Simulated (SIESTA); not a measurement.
Worked example: self-consistent single point of Be (P-3m1, 2 atoms in the cell) in SIESTA.

Method: GGA PBE, numerical atomic orbitals DZP, PseudoDojo PBE standard norm-conserving potentials (rewritten from UPF to PSML) (SIESTA).

The change in words: lattice scaled by 0.98; kgrid.MonkhorstPack: 14 14 8 → 26 26 15. Reference geometry:
```xyz
2
Lattice="1.1393 -1.9733 0.0000 1.1393 1.9733 0.0000 0.0000 0.0000 3.5621" Properties=species:S:1:pos:R:3 pbc="T T T"
Be     1.1393     0.6578     0.9405
Be     1.1393    -0.6578     2.6716
```

Reference input (self-consistent single point, DFT, GGA PBE, numerical atomic orbitals DZP, PseudoDojo PBE standard norm-conserving potentials (rewritten from UPF to PSML)): XC.functional = GGA; XC.authors = PBE; potentials = PseudoDojo PBE standard; PAO.BasisSize = DZP; PAO.EnergyShift = 0.005 Ry; MeshCutoff = 300 Ry; kgrid.MonkhorstPack = 14 14 8; OccupationFunction = FD; ElectronicTemperature = 1160.45 K; PAO.Polarization.NonPerturbative = true; MaxSCFIterations = 150; SCF.Mixer.Method = Pulay. This run's input differs from it in these lines:

```diff
@@ -11,5 +11,5 @@
 %block LatticeVectors
-     2.152917731   -3.728962547    0.000000000
-     2.152917731    3.728962547    0.000000000
-     0.000000000    0.000000000    6.731393429
+     2.109860321   -3.654382615    0.000000000
+     2.109860321    3.654382615    0.000000000
+     0.000000000    0.000000000    6.596765560
 %endblock LatticeVectors
@@ -17,4 +17,4 @@
 %block AtomicCoordinatesAndAtomicSpecies
-     2.152917731    1.242990002    1.777336927  1
-     2.152917731   -1.242990002    5.048545071  1
+     2.109860321    1.218129975    1.741790188  1
+     2.109860321   -1.218129975    4.947574170  1
 %endblock AtomicCoordinatesAndAtomicSpecies
@@ -28,5 +28,5 @@
 %block kgrid.MonkhorstPack
-   14   0   0  0.0
-    0  14   0  0.0
-    0   0   8  0.0
+   26   0   0  0.0
+    0  26   0  0.0
+    0   0  15  0.0
 %endblock kgrid.MonkhorstPack
```

Output, abridged:

```
        iscf     Eharris(eV)        E_KS(eV)     FreeEng(eV)     dDmax    Ef(eV) dHmax(eV)
   scf:    1     -721.788730     -758.806106     -758.809110  0.800952-16.486283  0.325462
   scf:    2     -758.817893     -758.812266     -758.815259  0.017547-16.478091  0.254159
   scf:    3     -758.819695     -758.816948     -758.819933  0.026527-16.461456  0.093449
   scf:    4     -758.817006     -758.816978     -758.819979  0.002339-16.455842  0.000649
   scf:    5     -758.816978     -758.816978     -758.819979  0.000050-16.455904  0.000219
   scf:    6     -758.816978     -758.816978     -758.819979  0.000136-16.456039  0.000032
   scf:    7     -758.816978     -758.816978     -758.819979  0.000017-16.456057  0.000002
mix: Pulay -- inversion failed, > SVD [rank/size] 3 / 6
   scf:    8     -758.816978     -758.816978     -758.819979  0.000001-16.456058  0.000001
SCF Convergence by DM+H criterion
max |DM_out - DM_in|         :     0.0000006439
max |H_out - H_in|      (eV) :     0.0000008094
SCF cycle converged after 8 iterations

Using DM_out to compute the final energy and forces

siesta: E_KS(eV) =             -758.8170

siesta: E_KS - E_eggbox =      -758.8170

siesta: Atomic forces (eV/Ang):
     1   -0.000000    0.000037   -0.549018
     2    0.000000   -0.000020    0.540658
   Tot   -0.000000    0.000017   -0.008361
   Max    0.549018
   Res    0.314572    sqrt( Sum f_i^2 / 3N )
   Max    0.549018    constrained

Stress tensor Voigt[x,y,z,yz,xz,xy] (kbar):      -65.46      -67.49     -120.56        0.00       -0.00       -0.00
(Free)E + p*V (eV/cell)     -758.0249
Target enthalpy (eV/cell)     -758.8200

siesta: Program's energy decomposition (eV):
siesta: FreeEng =      -758.819979

   [... lines left out ...]
siesta: Cell volume =         15.074127 Ang**3
siesta:          84.50636591         51.75896295  kBar
   [... lines left out ...]

mulliken: Atomic and Orbital Populations:

Species: Be
Atom  Qatom  Qorb
               1s      2s      2s      2py     2pz     2px
   1  4.000   2.016   0.261  -0.114   0.604   0.630   0.604
   2  4.000   2.016   0.262  -0.114   0.604   0.630   0.604

mulliken: Qtot =        8.000

Mulliken Atomic Populations:
Atom #   charge [q] valence [e]  Species
     1    -0.000050    4.000050  Be
     2     0.000050    3.999950  Be
 Total    -0.000000
```

The run converged in 8 iterations. Against the reference run the free energy goes up by 6.7 meV/atom, the pressure goes from -0.40 to 8.45 GPa and the largest force goes from 0.485 to 0.549 eV/Å. These differences mix the compression with the denser k-mesh. The energy difference is small enough for the mesh to matter, so it isn't the cost of compression alone.

The starting cell has typed, rounded lattice constants, without a prior relaxation at this level. Its lattice was rescaled by up to half a per cent. One atom was moved a little off its hcp site on purpose, which lowers the symmetry to P-3m1. For this run, on top of that: lattice scaled by 0.98. Values carry the incompleteness of an atom-centred basis. With a pressure of about 8 GPa the cell is away from its equilibrium volume at this level.

Cost on one core of a shared machine: roughly 2 min.
